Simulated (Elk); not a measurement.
## Worked example: self-consistent single point of PbTe (I4mm, 2 atoms in the cell) in Elk

Computed with PBE, all-electron FP-LAPW, Elk's shipped species files, APW+lo basis with extra local orbitals (Elk).

The input file:

```
tasks
  0

xctype
  20

rgkmax
  8.0

gmaxvr
  16.0

nxlo
  2

lorbcnd
  .true.

lmaxi
  2

swidth
  0.00183747

maxscl
  100

avec
    0.0000000000    6.0855039364    6.0855039364
    6.0855039364    0.0000000000    6.0855039364
    6.0855039364    6.0855039364    0.0000000000

sppath
  'species/'

atoms
  2
  'Te.in'
  1
  0.5077630000  0.5077630000  0.4922370000    0.0 0.0 0.0
  'Pb.in'
  1
  0.0000000000  0.0000000000  0.0000000000    0.0 0.0 0.0

ngridk
  3 3 3
```

The program printed (abridged):

```
│ Elk code version 10.2.4 │

All units are atomic (Hartree, Bohr, etc.)

│ Ground-state run starting from atomic densities │

Lattice vectors :
   0.000000000       6.085503936       6.085503936
   6.085503936       0.000000000       6.085503936
   6.085503936       6.085503936       0.000000000

Unit cell volume      :    450.7332937
Brillouin zone volume :   0.5503259176

Muffin-tin inner radius fraction :   0.1000000000E-01

Nuclei treated as point charges

Species :    1 (Te)
 parameters loaded from : Te.in
 name : tellurium
 nuclear charge    :   -52.00000000
 electronic charge :    52.00000000
 atomic mass :    232600.5707
 muffin-tin radius :    2.600000000
 number of radial points in muffin-tin :    597
 atomic positions (lattice), magnetic fields (Cartesian) :
   1 :   0.00000000  0.00000000  0.00000000    0.00000000  0.00000000  0.00000000

Species :    2 (Pb)
 parameters loaded from : Pb.in
 name : lead
 nuclear charge    :   -82.00000000
 electronic charge :    82.00000000
 atomic mass :    377702.4940
 muffin-tin radius :    2.800000000
 number of radial points in muffin-tin :    697
 atomic positions (lattice), magnetic fields (Cartesian) :
   1 :   0.49223700  0.49223700  0.50776300    0.00000000  0.00000000  0.00000000

Total number of atoms per unit cell :    2

Spin treatment :
 spin-unpolarised

Number of Bravais lattice symmetries :   48
Number of crystal symmetries         :    8
Crystal has no inversion symmetry
Complex Hermitian eigensolver will be used

k-point grid :      3     3     3
k-point offset :    0.000000000       0.000000000       0.000000000
k-point set is reduced with full crystal symmetry group
Total number of k-points :        9

Muffin-tin radius times maximum |G+k| :    8.000000000
 using average radius
Maximum |G+k| for APW functions       :    2.962962963
Maximum (1/2)|G+k|²                   :    4.389574760
Maximum |G| for potential and density :    16.00000000
 potential will be trimmed for |G| > 2 gkmax
Constant for pseudocharge density :   11
Radial integration step length :    4

G-vector grid sizes :     45    45    45
Number of G-vectors :    30923

Maximum angular momentum used for
 APW functions                      :    8
 outer part of muffin-tin           :    6
 inner part of muffin-tin           :    2

Total nuclear charge    :   -134.0000000
Total core charge       :    104.0000000
Total valence charge    :    30.00000000
Total excess charge     :    0.000000000
Total electronic charge :    134.0000000

Effective Wigner radius, rₛ :   0.9294843397

Number of empty states         :    8
Total number of valence states :   23
Total number of core states    :  104

Conduction state local-orbitals added automatically
Total number of local-orbitals :  160

Exchange-correlation functional :     20     0     0
 Perdew-Burke-Ernzerhof, Phys. Rev. Lett. 77, 3865 (1996)
 gradient requirement :    1
 generalised gradient approximation (GGA)

Smearing type :    3
 Fermi-Dirac
Smearing width :   0.1837470000E-02
Effective electronic temperature (K) :    580.2271348

Mixing type :    3
 Broyden mixing, J. Phys. A: Math. Gen. 17, L317 (1984)

Kohn-Sham potential initialised from atomic data

│ Self-consistent loop started │
│ Loop number : 1 │
 total energy                :     -27738.2708808
│ Loop number : 2 │
 total energy                :     -27738.2241036
RMS change in Kohn-Sham potential (target) :   0.1566627652     (  0.1000000000E-05)
Absolute change in total energy (target)   :   0.4677723035E-01 (  0.1000000000E-03)
│ Loop number : 3 │
 total energy                :     -27737.3257622
RMS change in Kohn-Sham potential (target) :   0.1445794256     (  0.1000000000E-05)
Absolute change in total energy (target)   :   0.9100356873     (  0.1000000000E-03)
│ Loop number : 4 │
 total energy                :     -27731.4231252
RMS change in Kohn-Sham potential (target) :   0.6980424973E-01 (  0.1000000000E-05)
Absolute change in total energy (target)   :    6.130145929     (  0.1000000000E-03)
│ Loop number : 5 │
 total energy                :     -27727.7055219
RMS change in Kohn-Sham potential (target) :   0.2234501170E-01 (  0.1000000000E-05)
Absolute change in total energy (target)   :    5.250139799     (  0.1000000000E-03)
│ Loop number : 6 │
 total energy                :     -27726.3667120
RMS change in Kohn-Sham potential (target) :   0.5595077606E-02 (  0.1000000000E-05)
Absolute change in total energy (target)   :    2.651344779     (  0.1000000000E-03)
│ Loop number : 7 │
 total energy                :     -27725.9050602
RMS change in Kohn-Sham potential (target) :   0.3066360806E-03 (  0.1000000000E-05)
Absolute change in total energy (target)   :    1.124488010     (  0.1000000000E-03)
│ Loop number : 8 │
 total energy                :     -27725.8768877
RMS change in Kohn-Sham potential (target) :   0.1876362519E-03 (  0.1000000000E-05)
Absolute change in total energy (target)   :   0.3092945389     (  0.1000000000E-03)
│ Loop number : 9 │
 total energy                :     -27725.8441420
RMS change in Kohn-Sham potential (target) :   0.5432192078E-04 (  0.1000000000E-05)
Absolute change in total energy (target)   :   0.1100693472     (  0.1000000000E-03)
│ Loop number : 10 │
 total energy                :     -27725.8436093
RMS change in Kohn-Sham potential (target) :   0.3109584867E-04 (  0.1000000000E-05)
Absolute change in total energy (target)   :   0.2804999598E-01 (  0.1000000000E-03)
│ Loop number : 11 │
 total energy                :     -27725.8395633
RMS change in Kohn-Sham potential (target) :   0.8378446369E-05 (  0.1000000000E-05)
Absolute change in total energy (target)   :   0.1105856023E-01 (  0.1000000000E-03)
│ Loop number : 12 │
 total energy                :     -27725.8397818
RMS change in Kohn-Sham potential (target) :   0.3093357108E-05 (  0.1000000000E-05)
Absolute change in total energy (target)   :   0.2546119904E-02 (  0.1000000000E-03)
│ Loop number : 13 │
 total energy                :     -27725.8399292
RMS change in Kohn-Sham potential (target) :   0.3267484782E-06 (  0.1000000000E-05)
Absolute change in total energy (target)   :   0.4890818127E-03 (  0.1000000000E-03)
│ Loop number : 14 │
 total energy                :     -27725.8399370
RMS change in Kohn-Sham potential (target) :   0.2314621831E-06 (  0.1000000000E-05)
Absolute change in total energy (target)   :   0.1144882808E-03 (  0.1000000000E-03)
│ Loop number : 15 │
 total energy                :     -27725.8399357
RMS change in Kohn-Sham potential (target) :   0.4753173055E-07 (  0.1000000000E-05)
Absolute change in total energy (target)   :   0.2994529859E-04 (  0.1000000000E-03)
Convergence targets achieved

│ Loop number : 16 │

Energies :
 Fermi                       :     0.215101164409
 sum of eigenvalues          :     -17075.2681460
 electron kinetic            :      31557.5944026
 core electron kinetic       :      31260.0165774
 Coulomb                     :     -58716.6906441
 Coulomb potential           :     -47891.9644347
 nuclear-nuclear             :     -1823.98605485
 electron-nuclear            :     -65893.4447439
 Hartree                     :      9000.74015461
 Madelung                    :     -34770.7084268
 xc potential                :     -740.898113996
 exchange                    :     -558.939716944
 correlation                 :     -7.80397945999
 electron entropic           :    -0.444375620079E-09
 total energy                :     -27725.8399379

Density of states at Fermi energy :   0.6793824538E-05
 (states/Hartree/unit cell)

Estimated indirect band gap :   0.6750602117E-01
 from k-point      3 to k-point      2
Estimated direct band gap   :   0.6750602117E-01
 at k-point      2

Charges :
 core                        :    104.0000000
 valence                     :    30.00000000
 interstitial                :    3.796327174
 muffin-tins (core leakage)
  species :    1 (Te)
   atom    1                 :    49.96683706     (  0.4022502997E-03)
  species :    2 (Pb)
   atom    1                 :    80.23683576     (  0.1187507046E-02)
 total in muffin-tins        :    130.2036728
 total calculated charge     :    133.9959159
 total charge                :    134.0000000
 error                       :   0.4084094132E-02

│ Self-consistent loop stopped │
```

The run converged in 16 iterations. The count includes the last loop, which Elk runs after its targets are met.

The starting cell has typed, rounded lattice constants, without a prior relaxation at this level. Its lattice was rescaled by up to half a per cent. One atom was moved a little off its site on purpose. Spin-orbit coupling is off. Values depend on the basis (sphere radii, cutoffs, local orbitals), which need not be converged. Another mesh or the band path of this cell gives a smaller gap, so this value is not converged in the mesh.
